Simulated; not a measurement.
Unnamed-code run on CaZn (P1, 2 atoms in the cell): self-consistent single point.

Method of the run: LDA (PW92), PAW files made with PBE (plane waves; the unnamed code).

```
CELL_PARAMETERS angstrom
      1.95899     1.13102     4.29705
     -1.95899     1.13102     4.29705
      0.00000    -2.26205     4.29705
ATOMIC_POSITIONS crystal
  Ca 0.99643 0.99747 0.99423
  Zn 0.50357 0.50253 0.50577
```

Reference input (self-consistent single point, DFT, PBEsol, plane waves, PAW files made with PBE): kpoints.mp_grid.grid = 7 7 7; hamiltonian.xc = pbesol; hamiltonian.pseudopotentials = {kind: paw} (the program's default PAW files); scf.occupations.method = gaussian; scf.occupations.width = 0.2 eV. This run's input differs from it in these lines:

Unnamed-code input:
```diff
@@ -11,3 +11,3 @@
 hamiltonian:
-  xc: pbesol
+  xc: lda
   pseudopotentials: { paw: { folder: ./paw }, kind: paw }
```

Log, with long lists cut:

```
SCF iter   1: F=—  HF=-5019.820895 eV  |F-HF|=—  |Δ(HF+E_count)|=         —  Δρ=8.12e-2  dr2=3.84e0  ethr=3.10e-3  ⟨swp⟩=6.3  Hψ=15537  notcnv=0
all-band conjugate gradients solve this SCF's bands
preconditioner: auto → Kerker (q_TF=auto, 2.327 Å⁻¹)
SCF iter   2: F=—  HF=-5019.066166 eV  |F-HF|=—  |Δ(HF+E_count)|=   7.55e-1  Δρ=3.18e-2  dr2=3.78e-1  ethr=3.10e-3  ⟨swp⟩=2.7  Hψ=6011  notcnv=0
   [... lines left out ...]
SCF iter   6: F=—  HF=-5018.807456 eV  |F-HF|=—  |Δ(HF+E_count)|=   5.12e-4  Δρ=2.79e-4  dr2=8.73e-5  ethr=6.33e-6  ⟨swp⟩=2.0  Hψ=4903  notcnv=0
SCF iter   7: F=—  HF=-5018.807442 eV  |F-HF|=—  |Δ(HF+E_count)|=   1.39e-5  Δρ=1.35e-4  dr2=9.73e-6  ethr=3.97e-7  ⟨swp⟩=3.0  Hψ=4240  notcnv=0
SCF iter   8: F=—  HF=-5018.807439 eV  |F-HF|=—  |Δ(HF+E_count)|=   2.61e-6  Δρ=2.29e-5  dr2=2.37e-7  ethr=4.42e-8  ⟨swp⟩=2.0  Hψ=3803  notcnv=0
SCF iter   9: F=-5018.807439 eV  HF=-5018.807439 eV  |F-HF|=2.32e-8  |Δ(HF+E_count)|=   5.55e-9  Δρ=7.08e-6  dr2=2.71e-8  ethr=4.55e-10  ⟨swp⟩=6.4  Hψ=13522  notcnv=0
SCF 1 converged in 9 iterations: F = -5018.807439 eV  dr2 = 2.71e-8
Free energy (F): -5018.807439 eV
Internal energy: -5018.776353 eV  (E = F + TS)
E sigma→0 (E₀):  -5018.791896 eV
Entropy (-TS):   -0.031086 eV (-15.543 meV/atom)
Fermi energy:    5.881737 eV
--- Forces (eV/Å), atoms counted from 1 ---
  atom   1  Ca     0.00607722    -0.01826414     0.21505554
  atom   2  Zn    -0.00607735     0.01826480    -0.21508755
--- Stress (GPa, compression-positive) ---
       -2.252119      -0.005888       0.008432
       -0.005888      -2.287438      -0.021657
        0.008432      -0.021657      -3.888009
  P = ⅓ Tr σ = -2.8092 GPa (-28.092 kbar)
  The stress holds the Pulay correction. Without it, at fixed plane waves, as pw.x and ABINIT print it: P = -2.8249 GPa
```

The run converged in 9 iterations. Against the reference run the pressure goes from -1.24 to -2.81 GPa and the largest force goes from 0.248 to 0.216 eV/Å.

The starting cell comes from a database of computed structures (which also holds hypothetical and non-ambient phases and stackings), without a prior relaxation at this level. Its atoms were displaced at random from the sites of space group no. 166. The unnamed code's pressure includes its estimate of the finite-basis (Pulay) stress.
